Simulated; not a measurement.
Consider the formation energy of the neutral 4 Ga_Ge in Ge (diamond, Fd-3m). Reaction: 60 Ge (diamond) + 4 Ga (Cmce) → cell A.

Cell A: a supercell of 64 sites of Ge (diamond, Fd-3m) with three times Ga on a Ge site (4 Ge at 2.48 Å); Ga on a Ge site (4 Ge at 2.47 Å); the closest two of these centres are 4.1 Å apart, the farthest 10.0 Å; spin state with PBE: run without spin, k-point mesh 2×2×2.
```yaml
crystal:
  lattice:
    - [11.52260, 0.00000, 0.00000]
    - [0.00000, 11.52260, 0.00000]
    - [0.00000, 0.00000, 11.52260]
  atoms:
    - { symbol: Ge, position: [0.25122, 0.00041, 0.25128] }
    - { symbol: Ge, position: [0.12457, 0.12472, 0.12632] }
    - { symbol: Ge, position: [0.24828, 0.25032, 0.00015] }
    - { symbol: Ge, position: [0.12663, 0.37436, 0.37690] }
    - { symbol: Ge, position: [0.99970, 0.99839, 0.00088] }
    - { symbol: Ge, position: [0.37646, 0.12573, 0.37619] }
    - { symbol: Ge, position: [0.00002, 0.25126, 0.25226] }
    - { symbol: Ge, position: [0.37431, 0.37532, 0.12501] }
    - { symbol: Ge, position: [0.24970, 0.99959, 0.74855] }
    - { symbol: Ge, position: [0.12665, 0.12650, 0.62602] }
    - { symbol: Ga, position: [0.25118, 0.24981, 0.50068] }
    - { symbol: Ge, position: [0.12648, 0.37617, 0.87292] }
    - { symbol: Ge, position: [0.00086, 0.00199, 0.50153] }
    - { symbol: Ge, position: [0.37296, 0.12532, 0.87383] }
    - { symbol: Ge, position: [0.00000, 0.24881, 0.75161] }
    - { symbol: Ge, position: [0.37439, 0.37511, 0.62502] }
    - { symbol: Ge, position: [0.24847, 0.49948, 0.24988] }
    - { symbol: Ge, position: [0.12549, 0.62506, 0.12385] }
    - { symbol: Ge, position: [0.25155, 0.74964, 0.99873] }
    - { symbol: Ge, position: [0.12462, 0.87465, 0.37514] }
    - { symbol: Ge, position: [0.00027, 0.49803, 0.99958] }
    - { symbol: Ge, position: [0.37283, 0.62432, 0.37581] }
    - { symbol: Ge, position: [0.99986, 0.75044, 0.24819] }
    - { symbol: Ge, position: [0.37528, 0.87514, 0.12497] }
    - { symbol: Ga, position: [0.25111, 0.50000, 0.74898] }
    - { symbol: Ge, position: [0.12661, 0.62359, 0.62426] }
    - { symbol: Ge, position: [0.24951, 0.75116, 0.50093] }
    - { symbol: Ge, position: [0.12566, 0.87555, 0.87442] }
    - { symbol: Ge, position: [0.00009, 0.50121, 0.49862] }
    - { symbol: Ge, position: [0.37584, 0.62417, 0.87330] }
    - { symbol: Ge, position: [0.00102, 0.74967, 0.74792] }
    - { symbol: Ga, position: [0.37444, 0.87476, 0.62521] }
    - { symbol: Ga, position: [0.75045, 0.00064, 0.25020] }
    - { symbol: Ge, position: [0.62601, 0.12342, 0.12594] }
    - { symbol: Ge, position: [0.74825, 0.24966, 0.00045] }
    - { symbol: Ge, position: [0.62478, 0.37447, 0.37481] }
    - { symbol: Ge, position: [0.49971, 0.00166, 0.99930] }
    - { symbol: Ge, position: [0.87457, 0.12378, 0.37444] }
    - { symbol: Ge, position: [0.49979, 0.24908, 0.24830] }
    - { symbol: Ge, position: [0.87447, 0.37430, 0.12515] }
    - { symbol: Ge, position: [0.74922, 0.99978, 0.74993] }
    - { symbol: Ge, position: [0.62467, 0.12433, 0.62305] }
    - { symbol: Ge, position: [0.75213, 0.25026, 0.50011] }
    - { symbol: Ge, position: [0.62472, 0.37504, 0.87491] }
    - { symbol: Ge, position: [0.49894, 0.99820, 0.49959] }
    - { symbol: Ge, position: [0.87415, 0.12435, 0.87590] }
    - { symbol: Ge, position: [0.49957, 0.25065, 0.74828] }
    - { symbol: Ge, position: [0.87641, 0.37535, 0.62537] }
    - { symbol: Ge, position: [0.74988, 0.49990, 0.25002] }
    - { symbol: Ge, position: [0.62505, 0.62574, 0.12535] }
    - { symbol: Ge, position: [0.75191, 0.75009, 0.00028] }
    - { symbol: Ge, position: [0.62599, 0.87674, 0.37414] }
    - { symbol: Ge, position: [0.49958, 0.50095, 0.00014] }
    - { symbol: Ge, position: [0.87426, 0.62613, 0.37478] }
    - { symbol: Ge, position: [0.49965, 0.75009, 0.25229] }
    - { symbol: Ge, position: [0.87341, 0.87580, 0.12643] }
    - { symbol: Ge, position: [0.75051, 0.49947, 0.74975] }
    - { symbol: Ge, position: [0.62452, 0.62519, 0.62676] }
    - { symbol: Ge, position: [0.74778, 0.75029, 0.49999] }
    - { symbol: Ge, position: [0.62490, 0.87382, 0.87542] }
    - { symbol: Ge, position: [0.49961, 0.49894, 0.50125] }
    - { symbol: Ge, position: [0.87576, 0.62478, 0.87443] }
    - { symbol: Ge, position: [0.49881, 0.75124, 0.74995] }
    - { symbol: Ge, position: [0.87451, 0.87516, 0.62435] }
```

Reference: Ge (diamond, Fd-3m), 64 atoms in the cell, a perfect crystal on lattice vectors that match the other cells', k-point mesh 2×2×2 on the run's own vectors.

Reference: Ga (Cmce), 4 atoms in the cell, k-point mesh 16×16×14 on the run's own vectors. Conventional cell: a = 4.591 Å, b = 7.735 Å, c = 4.577 Å, α = β = γ = 90.00°.

All numbers come from an electronic-structure code, plane waves with PAW, the program's default PAW set, cutoff 420 eV. The structures are at rest with PBE, within the held lattices. Neutral cells; Fermi-Dirac smearing of at most 0.10 eV in the solids, energies taken to zero width. Larger cells are relaxed from a start prepared with the learned potential CHGNet till forces fall under 0.03 eV/Å, which some starts already meet. A dispersion term (D3(BJ), or D4 for r2SCAN) was computed beside these levels and is taken off wherever the name lacks it. Static lattices, no vibrational contributions. The structures are the rest points that the relaxations reached, not proven lowest. No correction for cell size. The 2×2×2 mesh is coarse for Ge and for the holes that Ga brings; host and doped cell share it, but their mesh errors need not cancel, so the formation energy holds for this mesh and may shift noticeably on a denser one. The cell is small for its defects, so this is an ordered compound on the host's lattice rather than an isolated defect.

**Question.** Give the value at the level PBE.

**Answer.** 0.47 eV, for 60 Ge (diamond) + 4 Ga (Cmce) → cell A.
